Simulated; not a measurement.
## SrMg: pressure series

Consider SrMg in the CsCl type structure (space group Pm-3m, No. 221).

```
CELL_PARAMETERS angstrom
      4.19708     0.00000     0.00000
      0.00000     4.19708     0.00000
      0.00000     0.00000     4.19708
ATOMIC_POSITIONS crystal
  Sr 0.50000 0.50000 0.50000
  Mg 0.00000 0.00000 0.00000
```

Cell and atoms are relaxed at each pressure.

Computed with r2SCAN (PAW; 500 eV plane waves; no SOC).

Notes on the quantities. enthalpy: H = E + PV relative to the base's energy.

```tsv
change	density	enthalpy
base	2.51 g/cm³	–
pressure −2 GPa	2.23 g/cm³	-0.49 eV/atom
pressure −1 GPa	2.38 g/cm³	-0.24 eV/atom
pressure 1.8 GPa	2.71 g/cm³	+0.40 eV/atom
pressure 4.2 GPa	2.93 g/cm³	+0.89 eV/atom
pressure 9 GPa	3.29 g/cm³	+1.78 eV/atom
pressure 18 GPa	3.83 g/cm³	+3.25 eV/atom
pressure 30 GPa	4.38 g/cm³	+4.94 eV/atom
pressure 45 GPa	4.96 g/cm³	+6.80 eV/atom
pressure 60 GPa	5.49 g/cm³	+8.47 eV/atom
```

Load acts through the strain it causes; cell and atoms are relaxed under it. Stability against distortions was not tested. No other phases were tried under pressure.
